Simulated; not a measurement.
```yaml
crystal:
  lattice:
    - [5.99021, 0.00000, -0.01935]
    - [0.00000, 6.03203, 0.00000]
    - [-0.03601, 0.00000, 11.17045]
  atoms:
    - { symbol: Ag, position: [0.01155, 0.98368, 0.99057] }
    - { symbol: Ag, position: [0.50230, 0.50579, 0.50190] }
    - { symbol: Ag, position: [0.99770, 0.50579, 0.24810] }
    - { symbol: Ag, position: [0.48845, 0.98368, 0.75943] }
    - { symbol: Ga, position: [0.00144, 0.00505, 0.50206] }
    - { symbol: Ga, position: [0.49365, 0.50176, 0.99643] }
    - { symbol: Ga, position: [0.49856, 0.00505, 0.24794] }
    - { symbol: Ga, position: [0.00635, 0.50176, 0.75357] }
    - { symbol: Se, position: [0.22880, 0.25129, 0.62876] }
    - { symbol: Se, position: [0.71723, 0.75449, 0.12052] }
    - { symbol: Se, position: [0.75000, 0.27920, 0.87500] }
    - { symbol: Se, position: [0.25000, 0.78287, 0.37500] }
    - { symbol: Se, position: [0.27120, 0.25129, 0.12124] }
    - { symbol: Se, position: [0.78277, 0.75449, 0.62948] }
    - { symbol: Se, position: [0.75000, 0.22599, 0.37500] }
    - { symbol: S, position: [0.25000, 0.70781, 0.87500] }
```

Method: PBE (plane waves to 420 eV, PAW). No spin–orbit coupling; PBE gaps are too small against experiment. Its k-point mesh 4×4×2, Fermi–Dirac width 0.01 eV.

Task: Give the composition and order of this alloy cell, and its volume, bond lengths and gap.

Result: A 16-atom cell of AgGa(Se,S)2 started in the chalcopyrite structure, site fractions Se 0.875, S 0.125, short-range order -0.14 among the nearest mixed sites of the first mixed sublattice (0 is random, a negative value favours unlike neighbours), space group P2 at the end.
The volume per atom comes out as 25.23 Å³ and the Ag–Se bonds (within 1.22 times the sum of covalent radii) is 2.669 Å on average, from 2.657 to 2.697 (14). The Ga–Se bonds (within 1.22 times the sum of covalent radii) is 2.457 Å on average, from 2.453 to 2.461 (14), the Ag–S bonds (within 1.22 times the sum of covalent radii) comes out as 2.549 Å on average, from 2.549 to 2.549 (2) and the Ga–S bonds (within 1.22 times the sum of covalent radii) comes out as 2.343 Å on average, from 2.343 to 2.343 (2). The PBE gap over the mesh and listed points off it comes out as 0.30 eV.
